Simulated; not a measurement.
Base system: MoS2 in the 3R-MoS2 type structure (space group R3m, No. 160; layered, stacked along the Cartesian z axis).

```yaml
crystal:
  lattice:
    - [1.58770, 0.91666, 6.19535]
    - [-1.58770, 0.91666, 6.19535]
    - [0.00000, -1.83332, 6.19535]
  atoms:
    - { symbol: Mo, position: [0.00000, 0.00000, 0.00000] }
    - { symbol: S, position: [0.75029, 0.75029, 0.75029] }
    - { symbol: S, position: [0.58300, 0.58300, 0.58300] }
```

The values are results of r2SCAN+rVV10, PAW, 500 eV (no SOC), earlier PAW set, not measurements.

One change was made to it. Results:

The band gap increases by 0.14 eV to 1.16 eV; the lattice parameter a drops by 0.003 Å to 3.172 Å.

### Question
Which change produced these results?
A) Mo → W
B) Mo → Ir
C) Mo → Si

### Answer
A, Mo → W. For comparison, the band gap in the other runs: Mo → Si gives 0.33 eV; Mo → Ir gives zero.

Spin-orbit coupling, missing from the scalar runs, can matter with W. Whether these cells are dynamically stable was not tested. As relaxed here, SiS2 and IrS2 are hypothetical phases, not in the database extracts checked. The final runs are not spin-polarised. An odd electron count without spin: IrS2. IrS2 changed shape or symmetry markedly on relaxing and may have left the parent's structure type. IrS2 has a high density of states at the Fermi level and may be magnetic at this level.
